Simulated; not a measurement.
Output of an unnamed-code run (abridged):

```
WARN basis.ecutwfc = 420 eV, the default
Pseudopotentials: kind: paw
Pseudopotential: Li, paw, valence charge 3
Pseudopotential: Se, paw, valence charge 16
Crystal: 3 atoms, lattice volume = 54.000 Å³
Basis set: ecut = 420 eV, 1067 PW (Γ), exchange–correlation on 60×60×60 points (8 copies of the dense FFT grid, shifted against one another)
Bands: 15, of which v1, the nominal top of the filled ones, is band 11 counted from 1 (10 counted from 0)
Symmetry: 1 space group operations
Space group: P1 (ITA 1), of the structure as read, at distance tolerance 3.8e-5 Å
k-points: 63 of 125 (time reversal used)
Initial density: superposition of atomic densities (neutral atoms: chi_scale 0, normalization atom), corrected by the library's trained network
Initial wavefunctions: pseudopotential atomic-orbital guess
Eigensolver: davidson
Functional: x = pbe(κ = 0.804, μ = 0.2195149727645171), c = pbe(β = 0.06672455060314922)
SCF iter   1: F=—  HF=-5882.257032 eV  |F-HF|=—  |Δ(HF+E_count)|=         —  Δρ=4.58e-4  dr2=1.28e-4  ethr=1.77e-3  ⟨swp⟩=5.9  Hψ=4407  notcnv=0
all-band conjugate gradients solve this SCF's bands
preconditioner: auto → none
SCF iter   2: F=—  HF=-5882.256965 eV  |F-HF|=—  |Δ(HF+E_count)|=   6.74e-5  Δρ=3.59e-4  dr2=1.12e-4  ethr=5.82e-7  ⟨swp⟩=2.0  Hψ=2384  notcnv=0
SCF iter   3: F=—  HF=-5882.256924 eV  |F-HF|=—  |Δ(HF+E_count)|=   4.05e-5  Δρ=1.81e-4  dr2=2.20e-5  ethr=5.08e-7  ⟨swp⟩=2.8  Hψ=1539  notcnv=0
SCF iter   4: F=—  HF=-5882.256929 eV  |F-HF|=—  |Δ(HF+E_count)|=   4.50e-6  Δρ=8.90e-5  dr2=1.95e-6  ethr=9.99e-8  ⟨swp⟩=2.0  Hψ=1635  notcnv=0
SCF iter   5: F=—  HF=-5882.256942 eV  |F-HF|=—  |Δ(HF+E_count)|=   1.29e-5  Δρ=1.01e-4  dr2=8.52e-6  ethr=8.87e-9  ⟨swp⟩=2.0  Hψ=1638  notcnv=0
SCF iter   6: F=—  HF=-5882.256939 eV  |F-HF|=—  |Δ(HF+E_count)|=   2.99e-6  Δρ=5.60e-5  dr2=2.56e-6  ethr=8.87e-9  ⟨swp⟩=2.0  Hψ=1638  notcnv=0
SCF iter   7: F=-5882.256937 eV  HF=-5882.256937 eV  |F-HF|=3.42e-8  |Δ(HF+E_count)|=   1.24e-6  Δρ=6.08e-6  dr2=2.96e-8  ethr=4.55e-10  ⟨swp⟩=2.6  Hψ=3653  notcnv=0
SCF 1 converged in 7 iterations: F = -5882.256937 eV  dr2 = 2.96e-8
SCF converged after 7 iterations
Free energy (F): -5882.256937 eV
Harris-Foulkes:  -5882.256937 eV  (|F-HF|=3.42e-8)
Internal energy: -5882.256937 eV  (E = F + TS)
E sigma→0 (E₀):  -5882.256937 eV
Fermi energy:    5.055408 eV
--- Per-component energies (eV) ---
  E_band       = -589.703279
  E_kinetic    = 164.271177
  E_local      = -3018.303011  (includes V_loc(G=0)·N_el)
  E_nonlocal   = -662.873884
  E_hartree    = 1430.338596
  E_xc         = -127.152847
  E_vxc        = -127.813570  (∫ρ·V_xc dr)
  E_paw        = -1952.977965  (= ΣΔE_a)
  E_vpaw       = 194.349435  (= ΣTr[D̂ρ^β])
  E_aug_tail   = -0.000462  (compensation charges beyond the density's cutoff)
  E_ewald      = -1715.558542
  E_smearing   = -0.000000  (= −TS)
  E_closure    = 0.000000  (closes the sum)
  Σ components = -5882.256937   (vs F -5882.256937, Δ=0.00e0)
--- Forces (eV/Å), atoms counted from 1 ---
  atom   1  Li     0.08228922     0.02918987    -0.04878490
  atom   2  Li     0.05136921    -0.06851184     0.12937390
  atom   3  Se    -0.13366599     0.03932157    -0.08059368
  max |Σ_I F_I| component: 7.55e-6 eV/Å
--- Stress (GPa, compression-positive) ---
        0.153080      -0.209792       0.132033
       -0.209792       0.176009       0.029391
        0.132033       0.029391       0.186315
  P = ⅓ Tr σ = 0.1718 GPa (1.718 kbar)
  The stress holds the Pulay correction. Without it, at fixed plane waves, as pw.x and ABINIT print it: P = 0.1682 GPa
--- Band table (eV; the first three rows and the last of 63) ---
  k-point 0: bands = ["-42.1584", "-42.1580", "-42.1571", "-42.1536", "-42.1535", "-41.2702", "-41.2460", "-7.9716", "3.3756", "3.4172", "3.4820", "6.8163", "9.0490", "9.0561", "9.0793"]
  k-point 1: bands = ["-42.1584", "-42.1580", "-42.1574", "-42.1536", "-42.1535", "-41.2677", "-41.2478", "-7.8531", "2.1304", "3.1746", "3.2202", "7.7507", "9.4535", "9.4766", "9.9403"]
  k-point 2: bands = ["-42.1584", "-42.1581", "-42.1577", "-42.1536", "-42.1535", "-41.2612", "-41.2532", "-7.6414", "0.7333", "2.9019", "2.9523", "8.4524", "9.3726", "9.4482", "11.1708"]
  k-point 62: bands = ["-42.1591", "-42.1582", "-42.1571", "-42.1536", "-42.1535", "-41.2581", "-41.2559", "-7.5625", "0.7814", "2.1248", "2.6702", "8.5372", "9.8185", "10.4745", "11.9446"]
```

The structure:

```
CELL_PARAMETERS angstrom
      0.00000     3.00000     3.00000
      3.00000     0.00000     3.00000
      3.00000     3.00000     0.00000
ATOMIC_POSITIONS crystal
  Li 0.25489 0.25246 0.24099
  Li 0.74785 0.73969 0.75816
  Se 0.99726 0.00785 0.00085
```

**Question.** Write an input that gives this output.

**Answer.** Other spellings and defaults could give the same log, and not every line can be read from it. The input that was run (DFT, PBE, plane waves, default PAW files):

Unnamed-code input:
```yaml
# Li2Se
crystal:
  lattice:
    - [0.000000, 3.000000, 3.000000]
    - [3.000000, 0.000000, 3.000000]
    - [3.000000, 3.000000, 0.000000]
  atoms:
    - { symbol: Li, position_ang: [1.480344, 1.487646, 1.522062] }
    - { symbol: Li, position_ang: [4.493559, 4.518042, 4.462611] }
    - { symbol: Se, position_ang: [0.026097, -0.005688, 0.015327] }
kpoints:
  mp_grid: { grid: [5, 5, 5] }
hamiltonian:
  xc: pbe
  pseudopotentials: { kind: paw }
scf:
  occupations: { method: fermi_dirac, width: 0.02 eV }
output:
  forces: true
  eigenvalues: true
  stress: true
```

The starting cell has typed, rounded lattice constants, without a prior relaxation at this level. Its atoms were displaced at random from the sites of space group no. 225. The unnamed code's pressure includes its estimate of the finite-basis (Pulay) stress. Another mesh or the band path of this cell gives a smaller gap, so this value is not converged in the mesh.

The unnamed code is a quantum-chemistry and plane-wave program.
